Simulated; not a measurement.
Start from BeS in the zinc blende structure (space group F-43m, No. 216; a = 4.876 Å). Axes: x, y, z lie along the cube axes.

The values are results of plane-wave PAW DFT at the PBE level (unnamed code 420 eV), scalar-relativistic without spin-orbit coupling, not measurements.

For the base:

The pressure comes out as 0.00 GPa, the smallest direct gap is 5.61 eV and the band gap is 3.15 eV.

Modification: biaxial strain +0.42 %, plane normal [111], relaxed out of plane (Cartesian); in-plane vectors clamped, the third vector and the atoms free.

### Question
Predict the new out-of-plane strain, pressure, smallest direct gap and band gap.

### Answer
The out-of-plane strain is -0.16 %; the pressure (mean of the normal stresses, compression positive) goes from zero to -0.63 GPa; the smallest direct gap shrinks by 0.05 eV, from 5.61 eV to 5.56 eV; the band gap shrinks by 0.012 eV (3.15 eV → 3.13 eV).

Stability against distortions was not tested.
